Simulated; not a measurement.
β-phase InSe (model structure)

Level of theory: rVV10 (PAW).

Cell: relaxed at this level.

| Property | Result |
|---|---|
| interlayer binding energy | 19.5 meV/Å² |
| layer repeat distance | 8.444 Å |
| gap between the layers | 3.031 Å |

Note: the relaxation could raise the start's symmetry but not lower it, so the cell can be a saddle point.

Spin–orbit coupling is not included.

Computed values are for the static lattice.

The result took roughly 9 core-minutes.

A model structure was made by putting elements into a prototype or built by hand; it is no filed structure, need not be a known phase, and can be a saddle point held by its symmetry.

The program is a code for electronic structure.
